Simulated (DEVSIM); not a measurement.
System: TaN/Ta2O5/SiO2/p-Si capacitor, at 250 K.

Layer 1 from the left is Ta2O5, thickness (nm) 10.0. Layer 2 from the left is SiO2, thickness (nm) 0.910. Layer 3 from the left is Si, thickness (nm) 9400, Na (cm⁻³) 3.7e15.

Metal gate on the left, work function 4.4 eV. Fixed charge at the semiconductor interface 0 cm⁻² (in units of +e); interface traps 1.5e11 cm⁻² eV⁻¹, uniform in energy, neutral level at 0.5 of the gap above the valence band.

Constants are typed, rounded textbook-type inputs, not results; the design itself was drawn at random and stands for no fabricated device. Values at 300 K; Nc and Nv go as T^1.5, mobilities as T to minus their exponent, the gap by Varshni's rule with the affinity fixed.

Ta2O5: gap (eV) 4.4, affinity (eV) 3.3, permittivity 24. SiO2: gap (eV) 9, affinity (eV) 0.9, permittivity 3.9. Si: gap (eV) 1.124, affinity (eV) 4.05, permittivity 11.7, Nc (cm⁻³) 2.86e19, Nv (cm⁻³) 3.1e19, Varshni α (eV/K) 0.000473, Varshni β (K) 636.

DEVSIM, 1D Poisson equation in equilibrium, Boltzmann statistics, complete ionisation; no quantum confinement or tunnelling. Metal contacts follow the ideal Schottky-Mott rule: no Fermi-level pinning, no interface dipoles.

Task: What does the simulation give for the minimum of the low-frequency capacitance, the threshold voltage (band bending 2φF)?

Result: minimum of the low-frequency capacitance 0.0446 μF/cm²; threshold voltage (band bending 2φF) 0.19 V.
